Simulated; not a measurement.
## CoSi2 with two functionals, Co → Hg

The reference is CoSi₂ (space group Fm-3m, No. 225; a = 5.360 Å; non-magnetic).

(Cell as relaxed with PBE.)

Levels (PAW, earlier PAW set): PBE (420 eV, scalar-relativistic without spin-orbit coupling); r2SCAN (500 eV, no spin-orbit coupling).

Each level relaxes its own structure.

```csv
base,PBE,r2SCAN
volume per atom,12.84 Å³,12.51 Å³
lattice parameter a,5.360 Å,5.315 Å
band gap,zero,zero
```

Now apply this change: every Co is replaced by Hg, then cell and atoms are relaxed.

```tsv
quantity	PBE	r2SCAN
shortest interatomic distance	2.762 Å	___
band gap	zero	___
```

What does r2SCAN give?


- shortest interatomic distance, r2SCAN: 2.747 Å
- band gap, r2SCAN: zero

PBE's shortest interatomic distance lies 0.0156 Å above r2SCAN's (0.6 %); the two agree on the band gap. Neither level is exact; r2SCAN is the comparison here, not a measurement.

No phonon test of stability was made. As relaxed here, HgSi2 is a hypothetical phase, not in the database extracts checked. Starting moments died away, wholly or in part, for the base; another magnetic solution may exist. All final runs are without spin polarisation. An odd electron count without spin: CoSi2.
